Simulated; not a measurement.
Base system: Re in the hcp (Mg type) structure (space group P6_3/mmc, No. 194; a = 2.7764 Å, c = 4.4809 Å; relaxed with 0.1 eV smearing). Axes: x lies along a and z along c of the hexagonal cell.

The values are results of DFT with PBE, PAW potentials and a 420 eV plane-wave cutoff, no spin-orbit coupling, not measurements.

Strains are applied to the cell and any free atomic positions relax.

One change was made to it. Results:

```json
[
 {"quantity": "energy relative to the base (free energy F)", "base": "0 meV/atom", "after": "+2.9 meV/atom"},
 {"quantity": "shortest interatomic distance", "base": "2.755 Å", "after": "2.749 Å"}
]
```

**Question.** Which change produced these results?
(A) uniaxial strain ε_xx = −1.50 %
(B) uniaxial strain ε_xx = +1.00 %
(C) uniaxial strain ε_xx = −2.00 %
(D) uniaxial strain ε_xx = −1.00 %

**Answer.** D, uniaxial strain ε_xx = −1.00 %. For comparison, the shortest interatomic distance in the other runs: uniaxial strain ε_xx = −2.00 % gives 2.721 Å; uniaxial strain ε_xx = −1.50 % gives 2.735 Å; uniaxial strain ε_xx = +1.00 % gives 2.759 Å.

No phonon test of stability was made. The final runs are not spin-polarised.
